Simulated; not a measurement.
Given:

```yaml
crystal:
  lattice:
    - [3.67202, 0.00000, 0.00000]
    - [1.83601, 3.18006, 0.00000]
    - [1.83601, -1.06002, 2.94603]
  atoms:
    - { symbol: Be, position: [0.00135, 0.99932, 0.99797] }
    - { symbol: Se, position: [0.49865, 0.25068, 0.75203] }
```

No spin polarisation.

All numbers come from PBEsol, spin-orbit coupling left out. Γ-centred 11×11×11 mesh, Fermi–Dirac width 0.05 eV.

Problem. Predict the hole mass, band gap, in-plane stress and valence-band top at Γ.

Solution. Hole mass: 0.15 mₑ out of plane, 1.0 mₑ in plane (at Γ)
Band gap: 2.42 eV
Mean in-plane stress (compression positive): -2.3 GPa
Valence-band top at Γ (three highest levels, from the VBM): 0.00, -0.13, -0.13 eV

The cells carry an imposed strain or load. Masses are band curvatures over ±0.01 Å⁻¹ around the edge. No phonon test of stability was made. The cell was made from BeSe in the zinc blende structure (space group F-43m, No. 216) by this change: biaxial strain +1.25 %, plane normal [111], relaxed out of plane.
